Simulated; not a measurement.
Starting geometry of a relaxation of a model of amorphous Si16Al2O37 on silicon (001), as a machine-learned potential (CHGNet) left it. It is a model cell: composition and starting density were chosen by hand.

```xyz
87
Lattice="7.7358 0.0000 0.0000 0.0000 7.7358 0.0000 0.0000 0.0000 25.2672" Properties=species:S:1:pos:R:3 pbc="T T T"
Si     1.8535     7.0049     0.5239
Si     1.9514     4.5521     0.4536
Si     6.1923     0.7760     0.1365
Si     5.8883     3.9271     0.3381
Si     0.0109     0.1136     1.7045
Si     0.0269     4.0400     1.7266
Si     3.6444     7.7347     1.7869
Si     3.9001     3.9497     1.6371
Si     7.7264     2.0422     3.0387
Si     7.6509     5.9213     3.1010
Si     3.7968     2.0020     3.0193
Si     3.8394     5.7969     3.1087
Si     1.8791     1.9736     4.4147
Si     1.8599     5.8189     4.4333
Si     5.7532     1.9696     4.3867
Si     5.7469     5.8460     4.4603
Si     1.8247     0.0161     5.7648
Si     1.8087     3.8890     5.7779
Si     5.7201     0.0380     5.7988
Si     5.7614     3.8889     5.7741
Si     7.6574     0.0558     7.1853
Si     7.6244     3.9438     7.2315
Si     3.7299     7.6493     7.1056
Si     3.7787     3.8184     7.0375
Si     0.0550     1.9722     8.5564
Si     7.4239     5.9290     8.6186
Si     3.9018     1.8903     8.3460
Si     3.4598     5.6561     8.4258
Si     2.1038     2.1022     9.7986
Si     1.5220     5.4922    10.0233
Si     5.8032     1.9657     9.7251
Si     5.2410     6.0797     9.7982
Si     1.7592     4.7528    15.2983
Si     3.1898     7.6121    11.5122
Si     1.5456     7.3961    22.6085
Si     4.1490     2.1355    17.9514
Si     5.2514     3.4433    20.4002
Si     4.7207     3.5414    11.0682
Si     6.4544     6.2793    23.3818
Si     7.6216     3.2986    20.1744
Si     4.1428     5.8756    21.4070
Si     6.1013     2.0518    12.1933
Si     4.0614     6.8837    18.3358
Si     6.9248     5.8806    14.4822
Si     4.6365     0.3460    14.1463
Si     4.7583     4.6953    16.3276
Si     0.5725     4.0185    12.6362
Si     0.9028     2.4304    17.2708
Al     2.2751     0.3534    16.3791
Al     1.4543     4.6153    22.6206
O      6.6850     0.0093    24.0297
O      5.1582     1.7708    13.5330
O      0.2819     6.0454    22.7355
O      2.5830     1.9152    17.4653
O      4.7864     0.6446    18.1811
O      5.5439     4.9984    11.0045
O      7.5712     2.5708    12.7434
O      4.3741     4.2517    21.5130
O      7.2794     5.2475    13.0252
O      1.0147     3.7471    21.2167
O      1.1824     3.9058    16.5568
O      4.9561     5.7713    17.5344
O      4.1067     2.9031    19.3819
O      0.6044     2.7318    18.8573
O      2.0366     7.5613    24.1752
O      4.8089     0.0410     0.5618
O      6.3919     2.3206    20.8493
O      4.8017     3.1420    16.8528
O      6.0377     7.2282    14.3825
O      0.7036     6.0626    15.2011
O      2.5207     1.3437    11.2395
O      3.7699     0.5372    15.4742
O      1.9592     4.0296    24.1225
O      4.0597     6.4663    19.9160
O      1.1611     4.1997    11.1160
O      1.9893     6.5764    11.1800
O      2.6443     6.0211    22.1343
O      5.3794     6.5824    22.1769
O      3.3515     5.0504    15.5471
O      5.9911     2.3509    24.9779
O      6.0119     5.0073    24.2552
O      2.5681     6.9441    17.7264
O      1.7135     4.0236    13.8308
O      6.4399     4.4519    19.7800
O      6.0375     4.8029    15.3301
O      4.5836     7.3763    10.6440
O      3.6465     7.3564    13.0565
```

Computed with PBE, scalar-relativistic without spin-orbit coupling (plane waves to 420 eV, PAW). Sampling: a 2×2×1 Γ-centred mesh; Fermi-Dirac width 0.05 eV; no spin polarisation. The cell may change along c alone.

Neighbours within Si-Si 2.60 Å, Si-Al 2.55 Å, Si-O 2.16 Å, Al-Al 2.66 Å, Al-O 2.24 Å, O-O 1.58 Å count as bonded. Two cations that share two anions don't count as bonded, nor two that share one unless they lie closer than Si-Si 2.38 Å, Si-Al 2.48 Å, Al-Al 2.59 Å.

### Question
What does the relaxation do?

### Answer
The energy falls by 30 meV/atom in 14 steps, and the largest force component goes from 1.86 to 0.029 eV/Å. The calculation finished and met its thresholds. The volume changes by -0.4 %, to 1505.8 Å³ (the energy change holds a step of up to some meV/atom where a fresh plane-wave basis is taken at the new cell). Stress components of up to 1.0 GPa stay. Mean coordination at one set of cut-offs (metal atoms count anions alone where O, N, F or Cl are present; crystal and film together): Si 3.92 to 3.98, Al 3.50 to 3.50, O 2.08 to 2.08. A later run seeded with moments lost them.

### Question
Which 12 atoms move most, and how (Å, apart from the cell's own change and a common shift)?

### Answer

```tsv
atom	dx	dy	dz
Si29	0.49	0.37	0.16
O57	-0.36	0.36	-0.11
Si25	0.34	0.31	0.13
O61	-0.22	-0.40	-0.13
Si42	-0.37	0.29	0.01
O56	-0.35	0.26	0.12
O72	-0.35	-0.20	-0.15
O79	-0.11	-0.36	0.10
O64	-0.12	-0.36	-0.03
Si48	0.13	-0.32	0.03
O63	0.21	-0.28	0.02
Si38	-0.16	0.21	-0.22
```
